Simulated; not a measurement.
Take FeO in the rock salt structure (space group Fm-3m, No. 225; a = 4.246 Å; ferromagnetic; relaxed with 0.1 eV smearing) as the base.

Method: DFT with PBEsol, PAW potentials and a 420 eV plane-wave cutoff, no SOC.

Before the change:

```
Item                        Result
-------------------  -------------
Magnetic state       ferromagnetic
Largest site moment        3.41 μB
```

It is then changed as follows: the cell is scaled by 0.9878 in all directions, atoms relaxed at fixed cell.

Q: How does this affect the energy relative to the base, magnetic state and largest site moment?

A: The energy grows by 8.2 meV/atom; the magnetic state stays ferromagnetic; the largest site moment hardly moves (3.41 μB against 3.37 μB).

The cells carry an imposed strain or load. Stability against distortions was not tested. No Hubbard U is applied and the magnetic state is the run's own (FeO ferromagnetic); small cells can't hold the antiferromagnetic order that many such compounds have, so gaps and moments can be off. The base started in P-1 and relaxed to Fm-3m at this level. In its common phase, real FeO is an antiferromagnetic insulator at low temperature.
